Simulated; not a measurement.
Data:

Host crystal: monolayer 1H WS2, with a band gap (PBE, scalar-relativistic without spin-orbit coupling).

End structure of Ru on monolayer 1H WS2, one in a 3x3 cell, started at the site 'bridge S-S (span 3.2 Å)':

```yaml
crystal:
  lattice:
    - [9.56220, 0.00000, 0.00000]
    - [-4.78110, 8.28111, 0.00000]
    - [0.00000, 0.00000, 22.50000]
  atoms:
    - { symbol: W, position: [0.10970, 0.22313, 0.50188] }
    - { symbol: W, position: [0.10746, 0.55555, 0.49998] }
    - { symbol: W, position: [0.10738, 0.88851, 0.50005] }
    - { symbol: W, position: [0.44437, 0.22551, 0.50005] }
    - { symbol: W, position: [0.44444, 0.55556, 0.50000] }
    - { symbol: W, position: [0.44303, 0.88988, 0.50014] }
    - { symbol: W, position: [0.77734, 0.22542, 0.49998] }
    - { symbol: W, position: [0.77640, 0.55647, 0.50027] }
    - { symbol: W, position: [0.77730, 0.88838, 0.49999] }
    - { symbol: S, position: [0.22747, 0.10542, 0.57344] }
    - { symbol: S, position: [0.22723, 0.45827, 0.57328] }
    - { symbol: S, position: [0.22001, 0.77829, 0.56952] }
    - { symbol: S, position: [0.55457, 0.11289, 0.56952] }
    - { symbol: S, position: [0.55466, 0.44568, 0.57025] }
    - { symbol: S, position: [0.55457, 0.77834, 0.56956] }
    - { symbol: S, position: [0.87458, 0.10562, 0.57328] }
    - { symbol: S, position: [0.88731, 0.44555, 0.57028] }
    - { symbol: S, position: [0.88719, 0.77823, 0.57025] }
    - { symbol: S, position: [0.21902, 0.11385, 0.43154] }
    - { symbol: S, position: [0.21901, 0.44167, 0.43151] }
    - { symbol: S, position: [0.22090, 0.77880, 0.43021] }
    - { symbol: S, position: [0.55408, 0.11198, 0.43021] }
    - { symbol: S, position: [0.55499, 0.44580, 0.42982] }
    - { symbol: S, position: [0.55409, 0.77876, 0.43015] }
    - { symbol: S, position: [0.89119, 0.11387, 0.43150] }
    - { symbol: S, position: [0.88706, 0.44580, 0.42977] }
    - { symbol: S, position: [0.88711, 0.77788, 0.42983] }
    - { symbol: Ru, position: [0.10986, 0.22300, 0.62350] }
```

Slab: 28 atoms; k 2x2x1, smearing 0.01 eV, dipole-corrected; 1 atoms held, the rest relaxed; held to the part of the start's symmetry that mesh and held atoms allow; spin-polarised, ending with about 2.0 μB a cell; orders that need a larger cell were not tried, no spin-orbit, no U, no dispersion correction. At the end it is bonded to 3 S + W. In PBE it is, or lies within 0.03 eV of, the lowest of the starts that converged.

A negative adsorption energy means that the adsorbate is more stable on the surface than in its reference.

Problem. Give the change of the step from the bottom to the top vacuum level, against the clean slab at the level PBE.

Solution. -0.60 eV

Problem. Give the adsorption energy against an atom of hcp Ru at the level PBE.

Solution. 4.12 eV
